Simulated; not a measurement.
**fcc Al (1 1 1) on wurtzite GaN (0 0 1), 1 Mg added to 3 surface sites at each interface (film strained to the substrate, faces as cut)**

A periodic stack without vacuum, fcc Al (1 1 1) on wurtzite GaN (0 0 1), 1 Mg added to 3 surface sites at each interface (film strained to the substrate, faces as cut): substrate slab Ga18N18, film Al16Mg2, surface cells [[-1, 1], [-1, -2]] and [[0, -2], [2, 0]], film strained by -2.5 and -2.5 %, faces Ga/N and Al/Al as cut (like faces can put a slab off its formula).

The start was prepared with a machine-learned potential, and the result is one local minimum, with the in-plane cell held and forces under 0.04 eV/Å; the film can end far from its bulk form.

Level of theory: PBE (plane waves to 420 eV, PAW). No spin–orbit coupling; the runs are not spin-polarised; PBE gaps are too small against experiment. Its k-point mesh 6×6×1, Fermi–Dirac width 0.05 eV.

- interface area: 26.9 Å²
- period: 28.50 Å
- gaps between the outermost planes at the two interfaces: 0.44 and 1.57 Å
- Al–N contacts across the interfaces within 1.22 times the sum of covalent radii: 6, mean 1.87 Å
- Ga–Mg contacts across the interfaces within 1.22 times the sum of covalent radii: 3, mean 2.75 Å
- Mg–N contacts across the interfaces within 1.22 times the sum of covalent radii: 3, mean 2.08 Å
- estimate of the barrier: withheld, since the two interfaces are unlike

```
CELL_PARAMETERS angstrom
      5.57456    -0.00013    -0.00015
     -2.78717     4.82775     0.02492
      0.92886    -1.74296    28.49216
ATOMIC_POSITIONS crystal
  Ga 0.00628 0.27144 0.02513
  Ga 0.41020 0.07883 0.02512
  Ga 0.60207 0.67508 0.02579
  Ga 0.33593 0.37283 0.11929
  Ga 0.66934 0.03973 0.11929
  Ga 0.00288 0.70482 0.11485
  N  0.00257 0.35834 0.09510
  N  0.34249 0.03825 0.09511
  N  0.66318 0.69848 0.09568
  N  0.33575 0.39552 0.18817
  N  0.66931 0.06259 0.18815
  N  0.00292 0.72822 0.18564
  Ga 0.00253 0.40531 0.20994
  Ga 0.33355 0.06712 0.20992
  Ga 0.67174 0.73624 0.20982
  Ga 0.33589 0.43328 0.30166
  Ga 0.66908 0.09970 0.30177
  Ga 0.00252 0.76690 0.30222
  N  0.00236 0.42675 0.27929
  N  0.33497 0.09154 0.27926
  N  0.67020 0.75919 0.27920
  N  0.33574 0.45611 0.37101
  N  0.66903 0.12239 0.37121
  N  0.00275 0.78999 0.37148
  Ga 0.00266 0.46339 0.39376
  Ga 0.33645 0.13149 0.39392
  Ga 0.66841 0.79604 0.39393
  Ga 0.33506 0.49435 0.48680
  Ga 0.66995 0.16123 0.48583
  Ga 0.00259 0.82668 0.48575
  N  0.00264 0.48629 0.46302
  N  0.33684 0.15513 0.46332
  N  0.66807 0.81812 0.46331
  N  0.31471 0.51759 0.55716
  N  0.67039 0.16702 0.55540
  N  0.02012 0.86649 0.55534
  Al 0.16136 0.04826 0.65828
  Al 0.66376 0.05333 0.65834
  Al 0.00087 0.18641 0.57250
  Al 0.33668 0.85869 0.57248
  Al 0.41215 0.56682 0.70635
  Al 0.91214 0.56703 0.70642
  Al 0.41293 0.07532 0.74308
  Al 0.91690 0.08334 0.74310
  Al 0.65920 0.09610 0.82819
  Al 0.17203 0.12175 0.82817
  Al 0.65922 0.59627 0.79288
  Al 0.16541 0.59743 0.79536
  Al 0.89880 0.62533 0.87649
  Al 0.40234 0.62923 0.88805
  Al 0.91692 0.12462 0.91734
  Al 0.43130 0.15355 0.91731
  Mg 0.66732 0.52530 0.58011
  Mg 0.00439 0.65727 0.97004
```
